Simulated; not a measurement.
Consider Pd in the fcc (Cu type) structure (space group Fm-3m, No. 225; a = 3.943 Å).

Computed with DFT with PBE, PAW potentials and a 420 eV plane-wave cutoff, no SOC, earlier PAW set.

Before the change:

- Largest site moment = 0.00 μB (imposed: Pd was run without spin polarisation)
- Volume per atom = 15.32 Å³

One thing is altered: every Pd is replaced by Ni; the structure is relaxed again.

Tabulated Pauling electronegativity and covalent radius: Pd 2.20, 1.39 Å; Ni 1.91, 1.24 Å.

Problem. Predict the new largest site moment and volume per atom.

Solution. The largest site moment is 0.67 μB in ferromagnetic Ni, against the zero imposed on Pd; the volume per atom falls by 4.43 Å³, from 15.32 Å³ to 10.89 Å³.

Real nickel is ferromagnetic too, and real palladium is a paramagnet without magnetic order. Stability against distortions was not tested. Spin-polarised in the final run: Ni; the other runs are not.
